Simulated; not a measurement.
Ir, response to strain

Take Ir in the fcc (Cu type) structure (space group Fm-3m, No. 225; a = 3.872 Å; relaxed with 0.1 eV smearing) as the base. Axes: x, y, z lie along the cube axes.

Strains are applied to the cell and any free atomic positions relax; under biaxial strain the out-of-plane vector relaxes too; under stress the whole cell relaxes.

Calculations: plane-wave PAW DFT at the PBE level (unnamed code 420 eV), no spin-orbit coupling.

Notes on the quantities. pressure: mean of the normal stresses, compression positive; energy relative to the base: free energy F.

```json
[
 {"variant": "base", "pressure": "0.0 GPa", "energy relative to the base": "0 meV/atom", "volume per atom": "14.51 Å³"},
 {"variant": "biaxial strain −3.74 %, plane normal [001], relaxed out of plane", "pressure": "19.0 GPa", "energy relative to the base": "+90 meV/atom", "volume per atom": "13.86 Å³"},
 {"variant": "biaxial strain −0.74 %, plane normal [001], relaxed out of plane", "pressure": "[?]", "energy relative to the base": "[?]", "volume per atom": "[?]"},
 {"variant": "biaxial strain −3.50 %, plane normal [110], relaxed out of plane", "pressure": "19.4 GPa", "energy relative to the base": "+89 meV/atom", "volume per atom": "13.86 Å³"},
 {"variant": "uniaxial strain ε_xx = −4.46 %", "pressure": "18.2 GPa", "energy relative to the base": "+58 meV/atom", "volume per atom": "13.86 Å³"},
 {"variant": "uniaxial strain ε_xx = −2.89 %", "pressure": "11.1 GPa", "energy relative to the base": "+23 meV/atom", "volume per atom": "14.09 Å³"},
 {"variant": "uniaxial strain ε_xx = +5.96 %", "pressure": "-16.6 GPa", "energy relative to the base": "+82 meV/atom", "volume per atom": "15.37 Å³"},
 {"variant": "uniaxial strain ε_zz = +3.58 %", "pressure": "-10.9 GPa", "energy relative to the base": "+31 meV/atom", "volume per atom": "15.03 Å³"},
 {"variant": "uniaxial stress, 8 GPa tension along x", "pressure": "–", "energy relative to the base": "+6.6 meV/atom", "volume per atom": "14.63 Å³"},
 {"variant": "tensor shear ε_xz = +0.53 %", "pressure": "0.1 GPa", "energy relative to the base": "+1.3 meV/atom", "volume per atom": "14.51 Å³"}
]
```

**Question.** Complete the table.

**Answer.** 
- biaxial strain −0.74 %, plane normal [001], relaxed out of plane, pressure: 3.2 GPa
- biaxial strain −0.74 %, plane normal [001], relaxed out of plane, energy relative to the base: +3.2 meV/atom
- biaxial strain −0.74 %, plane normal [001], relaxed out of plane, volume per atom: 14.38 Å³

Stability under load was not tested beyond the relaxation. The final runs are not spin-polarised.
